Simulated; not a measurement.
For LaF3 (P6₃/mmc, No. 194, 8 atoms in the cell; start mp-8354; a measured phase of this formula has another space group), LDA (plane waves, PAW) gives:

```
Property             Result
------------------  -------
lattice constant a  4.076 Å
c axis length       7.208 Å
```

Q: What does PBE-D4 (plane waves, PAW) give for the same quantities?

A: 
- lattice constant a: 4.176 Å (rises by 2.5 %)
- lattice parameter c: 7.348 Å (grows by 1.9 %)

Changes are worked out from the printed values.

Unless a cell is named, each level is at its own relaxed cell (LDA 12.97, PBE-D4 13.87 Å³/atom).

Caveats: the relaxation could not lower the start's symmetry, so the cell can be a saddle point above a distorted one (LDA, PBE-D4). The program's density-functional and Hartree–Fock values are scalar-relativistic unless marked +SOC, with PAW data made under PBE.

A start named mp-… is a Materials Project structure, which need not be a measured phase.
